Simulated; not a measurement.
**H on the 1x1 (100) surface of rock-salt TiC (cut with top plane C + Ti), one in a 2x2 cell, started at the site 'top C'**

Method: r2SCAN, at the PBE geometry (plane waves to 500 eV, PAW).

Set-up: 33 atoms, 6.6 Å thick at the start under the adsorbate (thin: gaps and levels are the slab's own); mesh 5x5x1; 0.1 eV smearing; dipole correction on; single point; on the structure that PBE left under its start's symmetry; no spin, no spin-orbit, no U, no dispersion correction. At the end it is bonded to C. In PBE it is, or lies within 0.03 eV of, the lowest of the starts that converged; the order may differ at this level.

```
Item                                                                                                                     Result
--------------------------------------------------------------------------------------  ---------------------------------------
adsorption energy against ½ H2(g) at the same level                                                                    -0.51 eV
work function of the top face                                                                                           3.78 eV
change of the work function                                                                                            -0.73 eV
change of the step from the bottom to the top vacuum level, against the clean slab                                     -0.72 eV
height of the binding atom over the mean of the host atoms within 0.3 Å of the top one                                  1.243 Å
nearest host atoms of the binding atom                                                  C at 1.12 Å, Ti at 2.57 Å, Ti at 2.57 Å
cost                                                                                              very roughly 120 core-seconds
```

A negative adsorption energy means that the adsorbate is more stable on the surface than in its reference.
